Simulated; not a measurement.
Faces of germanium at Δμ(Cl) = −1.6 eV, no H: the lowest computed structure of each face and its surface energy. Each slab's bottom is closed by H; its share is half the symmetric H-closed slab's excess energy. Atoms count from the bulk crystal, ½ H2 and ½ Cl2 at 0 K; no zero-point or thermal terms; pairs are counted per computed cell (four 1x1 cells for (100) and (111), one for (110) and (210), two for the others), so larger reconstructions are left out. Small differences also carry the error of unlike k-meshes.

The numbers are results of PBE (plane waves to 420 eV, PAW), not measurements.

| face | area of the 1x1 cell (Å²) | structures tried | lowest structure | γ (J/m²) |
|---|---|---|---|---|
| (100) | 16.6 | 9 | 2 pairs of surface atoms bonded, Cl on every dangling bond | 0.56 |
| (110) | 23.5 | 4 | Cl on every dangling bond | ___ |
| (111) | 14.4 | 5 | Cl on every dangling bond | 0.51 |
| (112) | 40.6 | 5 | 1 pair of surface atoms bonded, Cl on every dangling bond | ___ |
| (113) | 27.5 | 11 | 1 pair of surface atoms bonded, Cl on every dangling bond | ___ |
| (115) | 43.1 | 15 | 2 pairs of surface atoms bonded, Cl on every dangling bond | 0.63 |
| (117) | 59.2 | 4 | 3 pairs of surface atoms bonded, Cl on every dangling bond | 0.63 |
| (210) | 37.1 | 5 | rebonded: 1 pair of surface atoms bonded, Cl on every dangling bond | ___ |
| (221) | 49.8 | 3 | Cl on every dangling bond | 0.66 |

Problem. Complete the blanks.

Solution. 
- (110), γ (J/m²): 0.80
- (112), γ (J/m²): 0.62
- (113), γ (J/m²): 0.65
- (210), γ (J/m²): 0.77
